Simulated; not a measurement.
Band offset of Si/AlAs (110) on AlAs by the potential line-up, from a (110) superlattice of 7 layers of Si and 7 of AlAs (both in the zinc blende type), in-plane lattice that of AlAs; the cell holds Si14Al7As7. Offsets are the edge of AlAs less that of Si.

Levels used, each named beside its values: PBE (plane waves to 420 eV, PAW); HSE06 (plane waves to 420 eV, PAW). Geometries and values that name no level are of the first. Spin–orbit coupling is left out; PBE gaps are too small against experiment. Its k-point mesh 6×4×1, Fermi–Dirac width 0.01 eV. HSE06 ran on meshes of its own (5×4×5); its edges and gaps are taken over the mesh and over extra points off it, mostly where PBE has its edges.

| quantity (eV) | Si | AlAs |
|---|---|---|
| valence edge over the bulk's mean potential (HSE06) | 4.012 | 0.611 |
| conduction edge over the same (HSE06) | 4.870 | 2.743 |

In the superlattice the mean electrostatic potential energy in AlAs lies +2.517 eV against that in Si (PBE).

Problem. Work out the offsets and the type of alignment.

Solution. Valence: 0.611 − (4.012) + (+2.517) = -0.88 eV. Conduction: 2.743 − (4.870) + (+2.517) = +0.39 eV. The junction is type I (straddling).
